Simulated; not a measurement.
We look at the energy of configuration A over configuration B. The value is E(A) − E(B).

Cell A: a slab of composition B2N2 built on BN (P6₃/mmc) (0001), with 2 atoms on that crystal's sites, 4 atoms, hexagonal cell of 2.51 Å (5.4 Å²), symmetry P-3m1, 3.6 Å thick under 15 Å of vacuum, in-plane vectors held at the crystal's; planes from bottom to top: BN × 2; spin state with PBE: run without spin, k-point mesh 14×14×1.
```xyz
4
Lattice="2.5058 0.0000 0.0000 -1.2529 2.1701 0.0000 0.0000 0.0000 18.8685" Properties=species:S:1:pos:R:3 pbc="T T T"
B      0.0000     1.4467     7.6500
N      1.2529     0.7234     7.6495
B      0.0000     0.0000    11.2185
N      1.2529     0.7234    11.2190
```

Cell B: a slab of BN (P6₃/mmc) cut along (0001), 4 atoms, hexagonal cell of 2.51 Å (5.4 Å²), symmetry P-3m1, 3.4 Å thick under 16 Å of vacuum, in-plane vectors held at the crystal's; planes from bottom to top: BN × 2, in two layers with no bond between them; all atoms within 0.5 Å of the crystal's sites, so no reconstruction; spin state with PBE: run without spin, k-point mesh 14×14×1.
```yaml
crystal:
  lattice:
    - [2.50579, 0.00000, 0.00000]
    - [-1.25290, 2.17008, 0.00000]
    - [0.00000, 0.00000, 18.86851]
  atoms:
    - { symbol: B, position: [0.33333, 0.66667, 0.41085] }
    - { symbol: N, position: [0.66667, 0.33333, 0.41077] }
    - { symbol: B, position: [0.66667, 0.33333, 0.58915] }
    - { symbol: N, position: [0.33333, 0.66667, 0.58923] }
```

Plane-wave PAW calculations with the program, its PAW set soft_1, cutoff 420 eV, 500 eV for r2SCAN. The structures are at rest with PBE+D3(BJ), within the held lattices; other levels are single points on them. HSE06 runs on coarser k-point meshes, mended by the PBE difference between the two meshes. Neutral cells; Fermi-Dirac smearing of at most 0.05 eV in the solids, energies taken to zero width. The lattices are those relaxed with PBE+D3(BJ) or held as stated, so at other levels the solids can be strained, which adds to the spread. A dispersion term (D3(BJ), or D4 for r2SCAN) was computed beside these levels and is taken off wherever the name lacks it. No zero-point or thermal terms. No correction for cell size. Cell A has symmetry P-3m1 and got no random move, so less symmetric positions, which may lie lower, weren't tried.

Task: Predict the value from HSE06.

Result: 0.01 eV for A less B, too close to call.

Task: What do the other levels give, and how wide is the spread?

Result: 
```tsv
Functional	value (eV)	less HSE06
PBE	0.00	-0.01
PBE+D3(BJ)	0.02	0.01
r2SCAN	0.02	0.01
r2SCAN+D4	0.02	0.01
```

The levels span only 0.02 eV, too little to tell them apart.
